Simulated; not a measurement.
**Zinc-blende MgSe (model structure): formation enthalpy by level of theory**

No measured value is used here.

| level (code) | value (eV/atom) |
|---|---|
| LDA | [?] |
| PBE | -1.255 |
| PBEsol | -1.213 |
| PBE-D3(BJ) | -1.226 |
| PBE-D4 | -1.265 |
| rVV10 | -1.269 |
| r²SCAN | [?] |
| r²SCAN-D4 | [?] |
| r²SCAN+rVV10 | -1.449 |

What belongs in the gaps?


- LDA, value (eV/atom): -1.238
- r²SCAN, value (eV/atom): -1.468
- r²SCAN-D4, value (eV/atom): -1.478

PBE-D4, r²SCAN-D4: a distance lies near a switch of the dispersion term, which can move the cell. Each level is taken at its own relaxed cell. The program's density-functional and Hartree–Fock values are scalar-relativistic unless marked +SOC, with PAW data made under PBE.

A model structure was made by putting elements into a prototype or built by hand; it is no filed structure, need not be a known phase, and can be a saddle point held by its symmetry.
